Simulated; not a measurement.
We consider fluorite HfO2 (high-temperature phase), described by PBEsol (plane waves, PAW).

Run with plane-wave cutoff 520 eV, 8×8×8 k mesh, perturbation theory, scalar-relativistic PAW data made under PBE.

Computed at the level's own relaxed cell.

Estimate the high-frequency dielectric constant that the calculation returns.


- high-frequency dielectric constant: 5.38

Note: symmetry holds this phase in the static calculation, where it need not be a minimum; the run finds an imaginary mode (220i cm⁻¹), so the cell is a saddle point at this level.

Spin–orbit coupling is not included.
